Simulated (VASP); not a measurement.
# AlN: energy against volume

AlN (zinc blende, F-43m, 10.266 Å³/atom and stress up to 0.11 GPa in the relaxed cell, cube axes along x, y and z) under an equal strain ε along all three axes. LDA in VASP (plane waves, PAW), 600 eV, 12×12×12 Γ-centred mesh, Gaussian smearing 0.05 eV; ions are relaxed, or left where forces stay under 0.02 eV/Å, within the symmetry of each cell.

Here V stands for volume and E for E less E0.

| volume (Å³/atom) | E less E0 (meV/atom) | pressure (GPa) |
|---|---|---|
| 9.6625 | 26.10 | 14.29 |
| 9.8112 | 14.52 | 10.35 |
| 9.9614 | 6.40 | 6.64 |
| 10.1130 | 1.61 | 3.16 |
| 10.2663 | 0.00 | -0.11 |
| 10.4210 | 1.44 | -3.18 |
| 10.5773 | 5.79 | -6.06 |
| 10.7352 | 12.93 | -8.75 |
| 10.8946 | 22.75 | -11.27 |
| 11.2182 | ? | ? |

Q: Using the third-order Birch-Murnaghan form, a cubic in V^(-2/3), estimate the missing E at V = 11.2182 from the other rows, showing the fit.

A: With u = V^(-2/3) - 0.212, the rows have u = 0.008432, 0.006199, 0.004000, 0.001836, -0.000298, -0.002399, -0.004469, -0.006509, -0.008518. Least squares gives E = 0.040 + 233.26·u + 339619·u² - 86875·u³. Residuals (row less fit): -0.001, 0.004, -0.001, -0.003, -0.001, 0.004, 0.002, -0.004, 0.002; standard error 0.004 (degrees of freedom: 5). Its minimum lies at u = -0.000343, so V0 = (0.211657)^(-3/2) = 10.27. There d²E/du² = 679400 and d³E/du³ = -521200, so B0 = (4/9) × 10.27^(-7/3) × 679400 × 0.160218 = 211 GPa (the last factor turns the table's units into GPa), and B0' = 4 + (2/3) × 0.211657 × (-521200)/679400 = 3.9. B0' rests on the cubic coefficient alone and has a standard error well below 0.1 from these residuals. At the withheld row, u = -0.012450, so E = 0.040 + 233.26 × (-0.012450) + 339619 × (-0.012450)² - 86875 × (-0.012450)³ = 49.945 meV/atom. The calculation gives 49.91 meV/atom, 0.035 meV/atom below the prediction (0.1 % of the range of E in the table). The row lies outside the fitted rows, so this is an extrapolation. The scatter of the fitted rows lies at the last printed digit.

Other structures, which can take over under pressure, weren't tried. The same form fitted to the pressure column gives B0' = 3.9; series where the two differ by over 0.4 aren't shown. AlN is here a metastable form; wurtzite is the usual one. Rows are the converged runs of the series near zero and its far end, less any whose ions stayed unrelaxed beside relaxed ones; series whose fitted rows scatter by over a few per cent of the range, as at a crossing or softening among them, aren't shown in this form.
